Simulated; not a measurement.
A bare Li wire along [110], 15 atoms a period, off equilibrium:

```xyz
15
Lattice="16.0000 0.0000 0.0000 0.0000 18.0000 0.0000 0.0000 0.0000 4.8649" Properties=species:S:1:pos:R:3 pbc="T T T"
Li     5.5675     5.5600     2.4324
Li     5.5675     7.2800     4.8649
Li     5.5675     9.0000     2.4324
Li     5.5675    10.7200     4.8649
Li     5.5675    12.4400     2.4324
Li     8.0000     5.5600     0.0000
Li     8.0000     7.2800     2.4324
Li     8.0000     9.0000     0.0000
Li     8.0000    10.7200     2.4324
Li     8.0000    12.4400     0.0000
Li    10.4324     5.5600     2.4324
Li    10.4324     7.2800     0.0000
Li    10.4324     9.0000     2.4324
Li    10.4324    10.7200     0.0000
Li    10.4324    12.4400     2.4324
```

Level of theory: PBE (plane waves to 420 eV, PAW). Mesh 1×1×14. No spin polarisation. One-dimensional cell, images about 11 Å apart. An idealised model, cut from the bulk lattice. Fermi–Dirac width 0.05 eV.

### Question
What forces act on the atoms (eV/Å, in the order given)?

### Answer
```
atom      Fx      Fy     Fz
----  ------  ------  -----
Li1    0.137  -0.009  0.000
Li2    0.077   0.140  0.000
Li3    0.067   0.000  0.000
Li4    0.077  -0.140  0.000
Li5    0.137   0.009  0.000
Li6    0.000  -0.050  0.000
Li7    0.000   0.051  0.000
Li8    0.000   0.000  0.000
Li9    0.000  -0.051  0.000
Li10   0.000   0.050  0.000
Li11  -0.137  -0.009  0.000
Li12  -0.077   0.140  0.000
Li13  -0.067   0.000  0.000
Li14  -0.077  -0.140  0.000
Li15  -0.137   0.009  0.000
```
